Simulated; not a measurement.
# A computed series for Pb: response to strain

Start from Pb in the fcc (Cu type) structure (space group Fm-3m, No. 225; relaxed with 0.1 eV smearing).

```
Pb
1.0
    0.00000     2.52000     2.52000
    2.52000     0.00000     2.52000
    2.52000     2.52000     0.00000
Pb
1
Direct
  0.00000   0.00000   0.00000
```

Cartesian axes are those of the cell as printed.

Strains are applied to the cell and any free atomic positions relax; under biaxial strain the out-of-plane vector relaxes too.

Level of theory: PBE (plane waves to 420 eV, PAW, without spin-orbit coupling).

Candidates:
(a) uniaxial strain ε_yy = −1.69 %
(b) isotropic strain −5.26 %
(c) biaxial strain +1.99 %, plane normal [110], relaxed out of plane
(d) tensor shear ε_xy = +3.00 %

Notes on the quantities. energy relative to the base: free energy F.

Order them by energy relative to the base, lowest first.

(a) uniaxial strain ε_yy = −1.69 % (+1.4 meV/atom), (c) biaxial strain +1.99 %, plane normal [110], relaxed out of plane (+4.3 meV/atom), (d) tensor shear ε_xy = +3.00 % (+6.0 meV/atom), (b) isotropic strain −5.26 % (+121 meV/atom)

A biaxial case was relaxed in a doubled cell and then solved in the primitive one. No phonon test of stability was made.

The program is a quantum-chemistry and plane-wave code.
